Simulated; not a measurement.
Run on a (001) slab of AgSbTe2 (cut from a parent of space group no. 166; 12 atoms in the cell): self-consistent single point

Method of the run: revPBE, default PAW files made with PBE (plane waves).

The input file:

Input:
```yaml
# AgSbTe2
crystal:
  lattice:
    - [4.289800, 0.000000, 0.000000]
    - [-2.144900, 3.715076, 0.000000]
    - [0.000000, 0.000000, 35.264200]
  atoms:
    - { symbol: Ag, position_ang: [2.144902, 1.238357, 23.761617] }
    - { symbol: Ag, position_ang: [-0.000002, 2.476719, 9.750904] }
    - { symbol: Ag, position_ang: [0.000000, 0.000000, 16.756208] }
    - { symbol: Sb, position_ang: [0.000000, 0.000000, 27.264199] }
    - { symbol: Sb, position_ang: [2.144902, 1.238357, 13.253591] }
    - { symbol: Sb, position_ang: [-0.000002, 2.476719, 20.258895] }
    - { symbol: Te, position_ang: [-0.000002, 2.476719, 25.512485] }
    - { symbol: Te, position_ang: [0.000000, 0.000000, 22.010715] }
    - { symbol: Te, position_ang: [0.000000, 0.000000, 11.501807] }
    - { symbol: Te, position_ang: [2.144902, 1.238357, 8.000001] }
    - { symbol: Te, position_ang: [2.144902, 1.238357, 18.507216] }
    - { symbol: Te, position_ang: [-0.000002, 2.476719, 15.005305] }
kpoints:
  mp_grid: { grid: [5, 5, 1] }
hamiltonian:
  xc: revpbe
  pseudopotentials: { kind: paw }
efield:
  axis: 3
  dipole_correction: true
scf:
  occupations: { method: gaussian, width: 0.136 }
output:
  forces: true
  eigenvalues: true
```

Output (repeated stretches shortened):

```
WARN the atoms were moved onto the symmetric positions of the space group found under crystal.symmetry.tolerance 1.0e-5 (fractional …
WARN basis.ecutwfc = 420 eV, the default
WARN dft: RAYON_NUM_THREADS=1 ignored (pool sized by the plan → 1); use --threads N
Pseudopotentials: kind: paw
Pseudopotential: Ag, paw, valence charge 19
Pseudopotential: Sb, paw, valence charge 15
Pseudopotential: Te, paw, valence charge 16
Crystal: 12 atoms, lattice volume = 562.003 Å³
Basis set: ecut = 420 eV, 10911 PW (Γ), exchange–correlation on 60×60×480 points (8 copies of the dense FFT grid, shifted against one another)
Bands: 119, of which v1, the nominal top of the filled ones, is band 99 counted from 1 (98 counted from 0)
Symmetry: 6 space group operations
Space group: P3m1 (ITA 156), of the structure as read, at distance tolerance 8.3e-5 Å
k-points: 5 of 25 (time reversal used)
PAW frozen core: Ag, regenerated for the run's functional, and the local potential with it
PAW frozen core: Sb, regenerated for the run's functional, and the local potential with it
PAW frozen core: Te, regenerated for the run's functional, and the local potential with it
Initial density: superposition of atomic densities (neutral atoms: chi_scale 0, normalization atom), corrected by the library's trained network
Initial wavefunctions: pseudopotential atomic-orbital guess
Eigensolver: davidson
Functional: x = revpbe(κ = 1.245, μ = 0.2195149727645171), c = pbe(β = 0.06672455060314922)
SCF iter   1: F=—  HF=-84177.570350 eV  |F-HF|=—  |Δ(HF+E_count)|=         —  Δρ=3.15e-3  dr2=3.27e0  ethr=1.77e-3  p=0.135 e·Å  D=4.36e-2 V/Å  ΔV_dip=-1.54 eV  dr2_dipole=2.15e0  V_vac-E_F(+/−)=3.87/5.41 eV  ⟨swp⟩=10.0  Hψ=2605  notcnv=0  defer=10
all-band conjugate gradients solve this SCF's bands
efield: sawtooth ramp at fractional position 0.9500 (placed from the atoms, in the widest stretch of the axis that holds none …
preconditioner: auto → LDOS
SCF iter   2: F=—  HF=-84177.516999 eV  |F-HF|=—  |Δ(HF+E_count)|=   5.34e-2  Δρ=1.42e-3  dr2=7.38e-2  ethr=1.65e-3  p=0.102 e·Å  D=3.29e-2 V/Å  ΔV_dip=-1.16 eV  dr2_dipole=4.03e-2  V_vac-E_F(+/−)=4.35/5.51 eV  ⟨swp⟩=1.0  Hψ=685  notcnv=0  defer=32
SCF iter   3: F=—  HF=-84177.512320 eV  |F-HF|=—  |Δ(HF+E_count)|=   4.68e-3  Δρ=9.45e-4  dr2=2.93e-2  ethr=3.72e-5  p=0.112 e·Å  D=3.61e-2 V/Å  ΔV_dip=-1.27 eV  dr2_dipole=1.56e-4  V_vac-E_F(+/−)=4.27/5.54 eV  ⟨swp⟩=2.0  Hψ=855  notcnv=0  defer=32
SCF iter   4: F=—  HF=-84177.510780 eV  |F-HF|=—  |Δ(HF+E_count)|=   1.54e-3  Δρ=4.68e-4  dr2=5.13e-3  ethr=1.48e-5  p=0.114 e·Å  D=3.66e-2 V/Å  ΔV_dip=-1.29 eV  dr2_dipole=3.76e-4  V_vac-E_F(+/−)=4.26/5.55 eV  ⟨swp⟩=2.0  Hψ=750  notcnv=0  defer=32
SCF iter   5: F=—  HF=-84177.510498 eV  |F-HF|=—  |Δ(HF+E_count)|=   2.82e-4  Δρ=2.37e-4  dr2=1.07e-3  ethr=2.59e-6  p=0.115 e·Å  D=3.71e-2 V/Å  ΔV_dip=-1.31 eV  dr2_dipole=2.33e-4  V_vac-E_F(+/−)=4.26/5.57 eV  ⟨swp⟩=2.0  Hψ=980  notcnv=0  defer=32
SCF iter   6: F=—  HF=-84177.510405 eV  |F-HF|=—  |Δ(HF+E_count)|=   9.29e-5  Δρ=5.92e-5  dr2=7.56e-5  ethr=5.42e-7  p=0.117 e·Å  D=3.75e-2 V/Å  ΔV_dip=-1.32 eV  dr2_dipole=1.41e-5  V_vac-E_F(+/−)=4.25/5.57 eV  ⟨swp⟩=2.2  Hψ=1022  notcnv=0  defer=32
SCF iter   7: F=—  HF=-84177.510003 eV  |F-HF|=—  |Δ(HF+E_count)|=   4.02e-4  Δρ=2.75e-5  dr2=1.68e-5  ethr=3.82e-8  p=0.117 e·Å  D=3.77e-2 V/Å  ΔV_dip=-1.33 eV  dr2_dipole=4.01e-6  V_vac-E_F(+/−)=4.25/5.58 eV  ⟨swp⟩=2.4  Hψ=688  notcnv=0  defer=31
SCF iter   8: F=—  HF=-84177.510005 eV  |F-HF|=—  |Δ(HF+E_count)|=   1.54e-6  Δρ=1.34e-5  dr2=4.48e-6  ethr=8.50e-9  p=0.117 e·Å  D=3.77e-2 V/Å  ΔV_dip=-1.33 eV  dr2_dipole=4.45e-7  V_vac-E_F(+/−)=4.25/5.58 eV  ⟨swp⟩=2.0  Hψ=630  notcnv=0  defer=31
SCF iter   9: F=—  HF=-84177.510005 eV  |F-HF|=—  |Δ(HF+E_count)|=   6.58e-7  Δρ=5.14e-6  dr2=5.43e-7  ethr=2.26e-9  p=0.117 e·Å  D=3.77e-2 V/Å  ΔV_dip=-1.33 eV  dr2_dipole=3.83e-9  V_vac-E_F(+/−)=4.25/5.58 eV  ⟨swp⟩=2.0  Hψ=807  notcnv=0  defer=31
SCF iter  10: F=—  HF=-84177.510005 eV  |F-HF|=—  |Δ(HF+E_count)|=   8.42e-8  Δρ=2.47e-6  dr2=1.09e-7  ethr=5.05e-11  p=0.117 e·Å  D=3.77e-2 V/Å  ΔV_dip=-1.33 eV  dr2_dipole=3.95e-10  V_vac-E_F(+/−)=4.25/5.58 eV  ⟨swp⟩=16.4  Hψ=3119  notcnv=0
SCF iter  11: F=-84177.510005 eV  HF=-84177.510005 eV  |F-HF|=1.39e-8  |Δ(HF+E_count)|=   3.09e-8  Δρ=7.89e-7  dr2=1.28e-8  ethr=5.05e-11  p=0.117 e·Å  D=3.77e-2 V/Å  ΔV_dip=-1.33 eV  dr2_dipole=3.92e-10  V_vac-E_F(+/−)=4.25/5.58 eV  ⟨swp⟩=6.4  [...]
SCF 1 converged in 11 iterations: F = -84177.510005 eV  dr2 = 1.28e-8
SCF converged after 11 iterations
Free energy (F): -84177.510005 eV
Harris-Foulkes:  -84177.510005 eV  (|F-HF|=1.39e-8)
Internal energy: -84177.416960 eV  (E = F + TS)
E sigma→0 (E₀):  -84177.463483 eV
Entropy (-TS):   -0.093045 eV (-7.754 meV/atom)
Fermi energy:    4.442712 eV
Dipole field:    D = 0.037711 V/Å  (p = 0.117125 e·Å, saw-weighted, corrected)
Work function:   Φ+ = 4.2463 eV   Φ− = 5.5762 eV
Levels:          The Fermi level and band energies are counted from a zero that moves with the ramp; work functions are not
--- Per-component energies (eV) ---
  E_band       = -4160.323701
  E_kinetic    = 3277.830483
  E_local      = -236655.564972  (includes V_loc(G=0)·N_el)
  E_nonlocal   = -540.675580
  E_hartree    = 118179.823833
  E_xc         = -1711.412060
  E_vxc        = -1608.648064  (∫ρ·V_xc dr)
  E_paw        = -53480.080700  (= ΣΔE_a)
  E_vpaw       = -4993.510174  (= ΣTr[D̂ρ^β])
  E_aug_tail   = -0.000148  (compensation charges beyond the density's cutoff)
  E_efield     = 0.002208  (sawtooth field / dipole correction)
  E_vefield    = 0.600225  (∫n·V_field dr)
  E_ewald      = 86753.086014
  E_core_change = -0.426039  (= ΣΔE_core)
  E_smearing   = -0.093045  (= −TS)
  E_closure    = -0.000000  (closes the sum)
  Σ components = -84177.510005   (vs F -84177.510005, Δ=0.00e0)
--- Forces (eV/Å), atoms counted from 1 ---
  atom   1  Ag     0.00000000    -0.00000000    -0.10585163
  atom   2  Ag     0.00000000    -0.00000000    -0.81404374
  atom   3  Ag     0.00000000     0.00000000    -0.04474507
  atom   4  Sb     0.00000000    -0.00000000    -0.07174460
  atom   5  Sb     0.00000000     0.00000000    -0.07687419
  atom   6  Sb    -0.00000000     0.00000000    -0.01909806
  atom   7  Te    -0.00000000     0.00000000     0.14485459
  atom   8  Te    -0.00000000     0.00000000     0.66889101
  atom   9  Te     0.00000000    -0.00000000    -0.51805226
  atom  10  Te    -0.00000000     0.00000000     0.69327314
  atom  11  Te     0.00000000    -0.00000000    -0.61229108
  atom  12  Te    -0.00000000     0.00000000     0.75567275
  max |Σ_I F_I| component: 9.14e-6 eV/Å
--- Band table (eV; the first three rows and the last of 5) ---
  k-point 0: bands = ["-87.2229", "-87.1269", "-86.9036", "-50.7235", "-50.7163", "-50.7163", "-50.6379", "-50.6243", "-50.6243", "-50.4087", "-50.3849", "-50.3849", "-33.0772", "-33.0772", "-33.0727", "-33.0727", "-33.0722", "-32.5178", "-32.5157", [...]
  k-point 1: bands = ["-87.2229", "-87.1269", "-86.9036", "-50.7235", "-50.7165", "-50.7164", "-50.6379", "-50.6245", "-50.6244", "-50.4086", "-50.3851", "-50.3850", "-33.0772", "-33.0767", "-33.0728", "-33.0727", "-33.0719", "-32.5175", "-32.5158", [...]
  k-point 2: bands = ["-87.2229", "-87.1269", "-86.9036", "-50.7235", "-50.7168", "-50.7165", "-50.6379", "-50.6248", "-50.6245", "-50.4086", "-50.3854", "-50.3851", "-33.0772", "-33.0758", "-33.0731", "-33.0728", "-33.0714", "-32.5171", "-32.5161", [...]
  k-point 4: bands = ["-87.2229", "-87.1269", "-86.9036", "-50.7235", "-50.7168", "-50.7166", "-50.6379", "-50.6248", "-50.6246", "-50.4086", "-50.3854", "-50.3852", "-33.0768", "-33.0759", "-33.0730", "-33.0729", "-33.0713", "-32.5169", "-32.5160", [...]
```

The run converged in 11 iterations.

The starting cell comes from a database of published, mostly measured structures (it also holds non-ambient and calculated ones), without a prior relaxation at this level. The slab is cut from that crystal, and its faces are unrelaxed. Spin-orbit coupling is off. Spin polarisation is off, though cut faces can carry moments; the slab shows no gap.

Cost on one core of a shared machine: roughly 40 s.
